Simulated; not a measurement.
# What tensor shear ε_xy = +1.14 % does to HgTe

Consider HgTe in the zinc blende structure (space group F-43m, No. 216; a = 6.651 Å). Axes: x, y, z lie along the cube axes.

Now apply this change: a pure shear with ε_xy = ε_yx = 0.0114, atoms relaxed at fixed cell.

Method: PBE, scalar-relativistic without spin-orbit coupling. Settings: 12×12×12 k-points, 0.05 eV Fermi–Dirac smearing.

- Shortest interatomic distance = 2.875 Å (base 2.880 Å)
- Energy relative to the base (free energy F) = +1.2 meV/atom
- Pressure (mean of the normal stresses, compression positive) = 0.0 GPa (base 0.0 GPa)
- Band gap = zero (base zero)
- Valley order (the lowest conduction-band minima on the path, energy above the VBM, named in the base's zone) = Γ 0.01 eV; L along [1-1-1] 0.59 eV; L along [111] 0.75 eV
- Largest internal atomic displacement = 0.015 Å
- Stress (xx, yy, zz, yz, xz, xy; compression positive) = (0.0, 0.0, 0.0, 0.0, 0.0, -0.4) GPa (rough)

Without a gap, meshes like the base's 12×12×12 leave anisotropic stresses uncertain by several tenths of a GPa, and small strain energies with them. With Hg and Te present, leaving out spin-orbit coupling can change the band edges. The cells carry an imposed strain or load. No phonon test of stability was made. All final runs are without spin polarisation. Gaps under 0.05 eV, about the width of the smearing, are given as zero. A zero or small gap of HgTe can be the functional's error rather than a property of the material.
